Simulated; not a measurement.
Terminations of the (111) surface of fcc Ir, measured from the surface 'clean 1x1'. Atoms come from or go to: Ag: fcc Ag, Al: fcc Al, Co: hcp Co, ferromagnetic, Cr: bcc Cr, antiferromagnetic, Ge: germanium, I: ½ I2(g), Ir: fcc Ir, Pb: fcc Pb, Pd: fcc Pd, Rh: fcc Rh, Si: silicon, Ta: bcc Ta. ΔE is the energy of forming the row's surface from that one (negative: more stable at these reservoirs); the vacuum level's shift is aligned on the shared bottom. No zero-point or thermal terms. These are constructed structures in small cells; real faces may alloy, dewet or reconstruct in larger ones, and not all known structures of the face are among them. Slabs of about 11 Å, Fermi-Dirac smearing of 0.1 eV. Bottom of the slabs: a bare face, its two planes held. Relaxed from the named starts with such symmetry as they have, on meshes of like density; energies extrapolated to zero smearing; spin only where a row says so; no spin-orbit coupling, no U. Brackets mark spin-polarised runs, whose order is one that fits the cell; a 1x1 cell allows no antiferromagnetic order within a layer, so the Cr layers may have lower magnetic states than those shown. A dash marks a value that is undefined for that row (no clear gap, or no work function of a gapped slab) or was not read reliably on its mesh.

The numbers are results of PBE (plane waves to 420 eV, PAW), not measurements.

| surface | atoms added per 1x1 | ΔE per 1x1 (eV) | shift of the vacuum level (eV) | work function (eV) |
|---|---|---|---|---|
| a layer of Co in place of the second plane [spin, 2.2 μB a cell] | +1 Co, -1 Ir | ? | -0.11 | 5.38 |
| p(2x2) layer of I, one a cell, on the site that continues the host's stacking | +0.25 I | -0.40 | -1.40 | 4.10 |
| p(2x2) layer of Pb, one a cell, on the site that continues the host's stacking | +0.25 Pb | ? | -1.55 | 3.94 |
| (√3x√3)R30° surface alloy, Al on one Ir site of the top plane | +0.333 Al, -0.333 Ir | -0.56 | -0.39 | 5.12 |
| a pseudomorphic layer of Ag in the other hollow | +1 Ag | -0.16 | -0.66 | 4.83 |
| a layer of Pd in place of the second plane | -1 Ir, +1 Pd | ? | 0.17 | 5.67 |
| a pseudomorphic layer of Ta in the other hollow | +1 Ta | ? | -0.27 | 5.24 |
| a layer of Cr in place of the second plane [spin start, ended non-magnetic] | +1 Cr, -1 Ir | -0.62 | -0.54 | 4.93 |
| a pseudomorphic layer of Cr in the other hollow [spin start, no net moment] | +1 Cr | 0.29 | -0.69 | 4.82 |
| a pseudomorphic layer of Ge in the host's stacking | +1 Ge | -0.52 | -1.15 | 4.38 |
| a layer of Rh in place of the third plane | -1 Ir, +1 Rh | -0.04 | -0.01 | 5.47 |
| a layer of Si in place of the second plane | -1 Ir, +1 Si | -1.34 | -0.97 | 4.49 |

**Question.** Some entries are withheld; supply them.

**Answer.** 
- a layer of Co in place of the second plane [spin, 2.2 μB a cell], ΔE per 1x1 (eV): -0.05
- p(2x2) layer of Pb, one a cell, on the site that continues the host's stacking, ΔE per 1x1 (eV): -0.34
- a layer of Pd in place of the second plane, ΔE per 1x1 (eV): 0.24
- a pseudomorphic layer of Ta in the other hollow, ΔE per 1x1 (eV): -0.01
